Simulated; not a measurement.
Terminations of the (111) surface of fcc Cu, measured from the surface 'clean 1x1'. Atoms come from or go to: Ag: fcc Ag, Cr: bcc Cr, antiferromagnetic, Cu: fcc Cu, In: tetragonal indium, Ir: fcc Ir, Mo: bcc Mo, Pd: fcc Pd, Pt: fcc Pt, Rh: fcc Rh, Sn: beta tin, Ti: hcp Ti, Zn: hcp Zn. ΔE is the energy of forming the row's surface from that one (negative: more stable at these reservoirs); the vacuum level's shift is aligned on the shared bottom. No zero-point or thermal terms. These are constructed structures in small cells; real faces may alloy, dewet or reconstruct in larger ones, and not all known structures of the face are among them. Slabs of about 11 Å, Fermi-Dirac smearing of 0.1 eV. Bottom of the slabs: a bare face, its two planes held. Relaxed from the named starts with such symmetry as they have, on meshes of like density; energies extrapolated to zero smearing; spin only where a row says so; no spin-orbit coupling, no U. Brackets mark spin-polarised runs, whose order is one that fits the cell. The Cr layer has one Cr atom a cell: it started ferromagnetic and lost its moment, and antiferromagnetic order within the layer, which may lie lower, was not tried. A dash marks a value that is undefined for that row (no clear gap, or no work function of a gapped slab) or was not read reliably on its mesh.

Level of theory: PBE (plane waves to 420 eV, PAW).

```csv
surface,atoms added per 1x1,ΔE per 1x1 (eV),shift of the vacuum level (eV),work function (eV)
a layer of In in place of the second plane,"-1 Cu, +1 In",?,0.06,4.86
a pseudomorphic layer of Pd in the host's stacking,+1 Pd,-0.07,0.40,5.16
a pseudomorphic layer of Rh in the other hollow,+1 Rh,0.34,0.65,5.44
a pseudomorphic layer of Pt in the other hollow,+1 Pt,-0.15,0.75,5.53
"(√3x√3)R30° surface alloy, Ag on one Cu site of the top plane","+0.333 Ag, -0.333 Cu",?,-0.05,4.75
a pseudomorphic layer of Ir in the host's stacking,+1 Ir,0.40,0.92,5.70
a layer of Zn in place of the second plane,"-1 Cu, +1 Zn",?,0.16,4.96
a layer of Mo in place of the third plane,"-1 Cu, +1 Mo",?,-0.12,4.63
a pseudomorphic layer of Ti in the other hollow,+1 Ti,0.65,0.07,4.86
a layer of Sn in place of the second plane,"-1 Cu, +1 Sn",2.81,-0.06,4.76
"a layer of Cr in place of the third plane [spin start, no net moment]","+1 Cr, -1 Cu",?,-0.12,4.64
```

Some entries are withheld; supply them.


- a layer of In in place of the second plane, ΔE per 1x1 (eV): 1.96
- (√3x√3)R30° surface alloy, Ag on one Cu site of the top plane, ΔE per 1x1 (eV): -0.01
- a layer of Zn in place of the second plane, ΔE per 1x1 (eV): -0.06
- a layer of Mo in place of the third plane, ΔE per 1x1 (eV): 0.85
- a layer of Cr in place of the third plane [spin start, no net moment], ΔE per 1x1 (eV): 0.75
